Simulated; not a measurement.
Consider InP in the zinc blende structure (space group F-43m, No. 216; a = 5.9070 Å). Axes: x, y, z lie along the cube axes.

Calculations: unnamed code, r2SCAN, PAW, cutoff 500 eV, spin-orbit coupling left out.

A first run, uniaxial strain ε_xx = +1.56 %, gives secant values C11 ≈ 96 GPa and C12 ≈ 50 GPa from its stress. A second run applies biaxial strain −1.22 %, plane normal [001].

Problem. What does linear elasticity predict for −ε⊥/ε∥ in the second run, and what does the run give?

Solution. Linear elasticity: 2 C12/C11 = 1.04. The run gives 1.08; any difference comes from nonlinear terms at these strains and numerical noise.

No symmetry-breaking start was tried, so stability is untested.
